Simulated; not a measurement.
Input and output of a self-consistent single point for BaTe (Fm-3m, 2 atoms in the cell) (unnamed code).

Method: PBE, PAW files (plane waves; the unnamed code).

```yaml
crystal:
  lattice:
    - [0.00000, 3.46658, 3.46658]
    - [3.46658, 0.00000, 3.46658]
    - [3.46658, 3.46658, 0.00000]
  atoms:
    - { symbol: Ba, position: [0.00000, 0.00000, 0.00000] }
    - { symbol: Te, position: [0.50000, 0.50000, 0.50000] }
```

Reference input (self-consistent single point, DFT, PBE, plane waves, PAW files): basis.ecutwfc = 420 eV; kpoints.mp_grid.grid = 6 6 6; hamiltonian.xc = pbe; hamiltonian.pseudopotentials = {kind: paw} (the program's default PAW files); scf.occupations.method = fermi_dirac; scf.occupations.width = 0.05 eV. This run's input differs from it in these lines:

Unnamed-code input:
```diff
@@ -13,3 +13,3 @@
   mp_grid:
-    grid: [6, 6, 6]
+    grid: [5, 5, 5]
 hamiltonian:
```

Log, with long lists cut:

```
SCF iter   1: F=—  HF=-12933.892550 eV  |F-HF|=—  |Δ(HF+E_count)|=         —  Δρ=2.90e-2  dr2=1.57e0  ethr=3.10e-3  ⟨swp⟩=9.8  Hψ=1240  notcnv=0
all-band conjugate gradients solve this SCF's bands
preconditioner: auto → none
SCF iter   2: F=—  HF=-12933.372479 eV  |F-HF|=—  |Δ(HF+E_count)|=   5.20e-1  Δρ=1.08e-2  dr2=1.80e-1  ethr=3.10e-3  ⟨swp⟩=4.3  Hψ=501  notcnv=0
SCF iter   3: F=—  HF=-12933.352665 eV  |F-HF|=—  |Δ(HF+E_count)|=   1.98e-2  Δρ=5.41e-3  dr2=2.58e-2  ethr=6.91e-4  ⟨swp⟩=2.9  Hψ=278  notcnv=0
SCF iter   4: F=—  HF=-12933.365565 eV  |F-HF|=—  |Δ(HF+E_count)|=   1.29e-2  Δρ=5.64e-4  dr2=2.51e-4  ethr=9.93e-5  ⟨swp⟩=2.0  Hψ=250  notcnv=0
SCF iter   5: F=—  HF=-12933.365728 eV  |F-HF|=—  |Δ(HF+E_count)|=   1.63e-4  Δρ=1.10e-4  dr2=5.57e-6  ethr=9.66e-7  ⟨swp⟩=2.0  Hψ=258  notcnv=0
SCF iter   6: F=—  HF=-12933.365735 eV  |F-HF|=—  |Δ(HF+E_count)|=   6.85e-6  Δρ=1.57e-5  dr2=1.41e-7  ethr=2.14e-8  ⟨swp⟩=2.0  Hψ=239  notcnv=0
SCF iter   7: F=-12933.365735 eV  HF=-12933.365735 eV  |F-HF|=2.12e-9  |Δ(HF+E_count)|=   1.76e-7  Δρ=1.14e-6  dr2=1.11e-9  ethr=3.85e-10  ⟨swp⟩=7.9  Hψ=942  notcnv=0
SCF 1 converged in 7 iterations: F = -12933.365735 eV  dr2 = 1.11e-9
Free energy (F): -12933.365735 eV
Internal energy: -12933.365735 eV  (E = F + TS)
E sigma→0 (E₀):  -12933.365735 eV
Fermi energy:    7.495475 eV
--- Forces (eV/Å), atoms counted from 1 ---
  atom   1  Ba    -0.00000000     0.00000000     0.00000000
  atom   2  Te     0.00000000     0.00000000     0.00000000
--- Stress (GPa, compression-positive) ---
        1.841762      -0.000000       0.000000
        0.000000       1.841762       0.000000
        0.000000       0.000000       1.841762
  P = ⅓ Tr σ = 1.8418 GPa (18.418 kbar)
  The stress holds the Pulay correction. Without it, at fixed plane waves, as pw.x and ABINIT print it: P = 1.8241 GPa
```

The run converged in 7 iterations. Against the reference run the free energy is nearly the same (within 1 meV/atom), the pressure hardly changes (1.83 to 1.84 GPa) and the gap on the mesh goes from 1.541 to 1.634 eV.

The starting cell comes from a database of computed structures (which also holds hypothetical and non-ambient phases and stackings), without a prior relaxation at this level. Its lattice was rescaled by a random factor within 2.5 % of one. Spin-orbit coupling is off. The unnamed code's pressure includes its estimate of the finite-basis (Pulay) stress. Another mesh or the band path of this cell gives a smaller gap, so this value is not converged in the mesh.
